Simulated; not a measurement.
**Step by step: energy change on adding H to slab B from H2 (gas)**

We look at the energy change on adding H to slab B from H2 (gas). Reaction: cell B + 1/2 H2 (gas) → cell A. Negative: the products are lower in energy.

A: a slab of Mo (bcc, Im-3m) cut along (110), 8 atoms, oblique cell of 3.16 × 2.74 Å (7.1 Å²), symmetry Cm, 14.4 Å thick under 16 Å of vacuum, in-plane vectors held at the crystal's; planes from bottom to top: Mo × 7 | H; added, foreign or displaced atoms, above the top plane: H bound to 3 Mo at 1.91–2.02 Å; against B it holds H more, on a cell with one atom a plane. Spin state of A with PBE: run without spin.

B: a slab of Mo (bcc, Im-3m) cut along (110), 7 atoms, oblique cell of 3.16 × 2.74 Å (7.1 Å²), symmetry Cmmm, 13.2 Å thick under 16 Å of vacuum, in-plane vectors held at the crystal's; planes from bottom to top: Mo × 7; all atoms within 0.5 Å of the crystal's sites, so no reconstruction; spin state with PBE: run without spin.

The program with PAW potentials; structures come from PBE relaxations, nuclei static, no net charge. The program runs with its default PAW set. Other levels take these structures. The lattices are those relaxed with PBE, so at other levels the solids can be strained, which adds to the spread. A dispersion term (D3(BJ), or D4 for r2SCAN) was computed beside these levels and is taken off wherever the name lacks it. Cell A has symmetry Cm and got no random move, so less symmetric positions, which may lie lower, weren't tried.

Total energies of the cells in eV, at zero smearing width. They compare only within one column; the weights balance every element.

```json
[
 {"cell": "A: Mo(110) slab with H", "atoms": "8", "weight": "+1", "r2SCAN": "-34787.21818", "r2SCAN+D4": "-34788.44591"},
 {"cell": "B: Mo(110) slab", "atoms": "7", "weight": "−1", "r2SCAN": "-34770.50330", "r2SCAN+D4": "-34771.67283"},
 {"cell": "H2 (gas)", "atoms": "2", "weight": "−1/2", "r2SCAN": "-31.88989", "r2SCAN+D4": "-31.89041"}
]
```

r2SCAN: (-34787.21818) − (-34770.50330) − 1/2 × (-31.88989) = -0.770 eV.

r2SCAN+D4: (-34788.44591) − (-34771.67283) − 1/2 × (-31.89041) = -0.828 eV.

What follows from the r2SCAN value: Per mole of the reaction as written, -0.770 eV × 96.485 = -74.3 kJ.
